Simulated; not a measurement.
Sr, response to strain

Base system: Sr in the fcc (Cu type) structure (space group Fm-3m, No. 225; a = 6.0999 Å).

Strains are applied to the cell and any free atomic positions relax.

Level of theory: r2SCAN/PAW, no SOC.

Notes on the quantities. energy relative to the base: free energy F.

```json
[
 {"isotropic strain (%)": "-4.65", "energy relative to the base (meV/atom)": "44.1"},
 {"isotropic strain (%)": "-4.41", "energy relative to the base (meV/atom)": "?"},
 {"isotropic strain (%)": "0", "energy relative to the base (meV/atom)": "0.0"},
 {"isotropic strain (%)": "0.65", "energy relative to the base (meV/atom)": "0.7"},
 {"isotropic strain (%)": "1.14", "energy relative to the base (meV/atom)": "2.3"},
 {"isotropic strain (%)": "2.51", "energy relative to the base (meV/atom)": "11.2"},
 {"isotropic strain (%)": "3.93", "energy relative to the base (meV/atom)": "26.8"}
]
```

Task: Fit ΔE = Aε² + Bε³ (ε in %) to the rows shown and predict the withheld row.

Result: Least squares on the printed values gives A = 1.87 and B = -0.036 meV/atom (largest residual 0.1 meV/atom); this predicts 39.5 meV/atom, and the run gives 39.5 meV/atom, in agreement.

No phonon test of stability was made.
